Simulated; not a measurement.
A periodic model of amorphous carbon (C48): The frame is taken from the quench, at a set temperature of 300 K (mean kinetic temperature of the stretch 566 K), run with the CHGNet potential and a short-range wall. The volume is set by the preparation, not predicted. It is a model cell: composition and starting density were chosen by hand, and all elements were melted together. Levels lie close to the Fermi energy in this frame, and no moments were tried. The stretch lasted under a few ps.

```yaml
crystal:
  lattice:
    - [7.33589, 0.00000, 0.00000]
    - [0.00000, 7.33589, 0.00000]
    - [0.00000, 0.00000, 7.33589]
  atoms:
    - { symbol: C, position: [0.59840, 0.88252, 0.21952] }
    - { symbol: C, position: [0.77565, 0.14804, 0.95327] }
    - { symbol: C, position: [0.43991, 0.84127, 0.31676] }
    - { symbol: C, position: [0.04748, 0.40847, 0.95710] }
    - { symbol: C, position: [0.94797, 0.74659, 0.67708] }
    - { symbol: C, position: [0.77418, 0.53718, 0.46313] }
    - { symbol: C, position: [0.49126, 0.48056, 0.18639] }
    - { symbol: C, position: [0.46029, 0.47731, 0.52003] }
    - { symbol: C, position: [0.12190, 0.78653, 0.34438] }
    - { symbol: C, position: [0.17235, 0.38638, 0.65534] }
    - { symbol: C, position: [0.73016, 0.03956, 0.49533] }
    - { symbol: C, position: [0.83155, 0.10796, 0.16949] }
    - { symbol: C, position: [0.50251, 0.50092, 0.83052] }
    - { symbol: C, position: [0.05248, 0.83577, 0.99889] }
    - { symbol: C, position: [0.45618, 0.18628, 0.02287] }
    - { symbol: C, position: [0.90242, 0.17749, 0.77481] }
    - { symbol: C, position: [0.57903, 0.48908, 0.38496] }
    - { symbol: C, position: [0.64711, 0.62219, 0.76831] }
    - { symbol: C, position: [0.42363, 0.90643, 0.49502] }
    - { symbol: C, position: [0.71973, 0.00416, 0.29482] }
    - { symbol: C, position: [0.97916, 0.54114, 0.20043] }
    - { symbol: C, position: [0.86683, 0.46367, 0.04234] }
    - { symbol: C, position: [0.53328, 0.38211, 0.00149] }
    - { symbol: C, position: [0.62122, 0.85828, 0.01872] }
    - { symbol: C, position: [0.77379, 0.63926, 0.62460] }
    - { symbol: C, position: [0.02067, 0.74259, 0.17919] }
    - { symbol: C, position: [0.26035, 0.87466, 0.61506] }
    - { symbol: C, position: [0.28121, 0.12364, 0.06850] }
    - { symbol: C, position: [0.72443, 0.73991, 0.91074] }
    - { symbol: C, position: [0.31626, 0.54996, 0.19268] }
    - { symbol: C, position: [0.92873, 0.78333, 0.86674] }
    - { symbol: C, position: [0.28904, 0.73104, 0.26279] }
    - { symbol: C, position: [0.56120, 0.99595, 0.59086] }
    - { symbol: C, position: [0.99035, 0.17319, 0.25200] }
    - { symbol: C, position: [0.58966, 0.04466, 0.93564] }
    - { symbol: C, position: [0.15946, 0.23737, 0.16144] }
    - { symbol: C, position: [0.05928, 0.31266, 0.80079] }
    - { symbol: C, position: [0.49830, 0.99159, 0.76965] }
    - { symbol: C, position: [0.99889, 0.20221, 0.45327] }
    - { symbol: C, position: [0.86745, 0.13952, 0.57357] }
    - { symbol: C, position: [0.94844, 0.48786, 0.39004] }
    - { symbol: C, position: [0.36562, 0.46186, 0.68645] }
    - { symbol: C, position: [0.31569, 0.93543, 0.78866] }
    - { symbol: C, position: [0.15568, 0.43803, 0.13425] }
    - { symbol: C, position: [0.22129, 0.96212, 0.95984] }
    - { symbol: C, position: [0.09817, 0.80070, 0.55335] }
    - { symbol: C, position: [0.08397, 0.37399, 0.50086] }
    - { symbol: C, position: [0.73258, 0.35308, 0.99328] }
```

The numbers are results of PBE-D3(BJ), scalar-relativistic without spin-orbit coupling (plane waves to 420 eV, PAW), not measurements. Sampling: one k-point at (1/4, 1/4, 1/4); Fermi-Dirac width 0.05 eV; no spin polarisation. One k-point is coarse where levels lie close to the Fermi energy, as here: forces can move by some tenths of an eV/Å on a denser mesh.

Problem. What static pressure (without the ions' kinetic part) does the frame have on this sampling and cutoff?

Solution. -1.35 GPa

Problem. List the forces that the calculation returns.

Solution. 
```
atom     Fx     Fy     Fz
----  -----  -----  -----
C1    -0.45  -1.06  -1.30
C2     0.61   1.26  -0.59
C3     0.44  -0.68   0.95
C4    -0.79   1.37   3.53
C5    -1.57  -0.42  -1.19
C6    -0.67  -0.49  -0.90
C7     1.69  -0.40   1.72
C8    -1.74  -0.17   0.87
C9    -1.64  -0.44   0.94
C10    3.84   0.66   6.09
C11   -3.44  -1.03  -0.72
C12    2.06  -0.81  -0.67
C13   -1.98  -0.40  -2.16
C14    1.71   0.61   2.41
C15    0.52  -0.05  -1.29
C16    1.11   1.59  -0.83
C17    1.78   0.38  -2.49
C18    0.85   1.98   1.98
C19   -2.16  -0.28  -0.53
C20    0.84   2.29   0.79
C21   -0.88  -0.12  -0.92
C22    4.10  -0.47  -0.96
C23    0.68  -0.73   2.77
C24   -1.06   1.22   3.14
C25    1.97  -0.71  -0.12
C26   -0.18   0.53  -0.10
C27    1.46  -0.05  -0.41
C28    0.69  -0.74  -1.50
C29    2.18  -1.49  -0.53
C30   -1.47   1.56  -0.51
C31   -2.07  -0.45  -1.50
C32    1.34  -0.77   1.18
C33    1.22  -0.67  -1.35
C34    0.17  -0.30   0.68
C35    0.75   1.64   0.78
C36   -2.70   0.32   0.31
C37   -1.50  -3.50  -2.00
C38    0.99   2.11   0.43
C39   -0.79   0.84  -1.70
C40    1.06  -0.59   3.38
C41   -0.44   0.85   0.54
C42   -0.64  -0.15  -1.41
C43   -0.71  -0.09   1.43
C44    1.59   1.88  -1.00
C45   -1.70  -1.19   0.47
C46   -0.77  -0.64  -2.19
C47   -1.91   0.25  -5.65
C48   -2.38  -2.47   0.15
```
(forces in eV/Å)
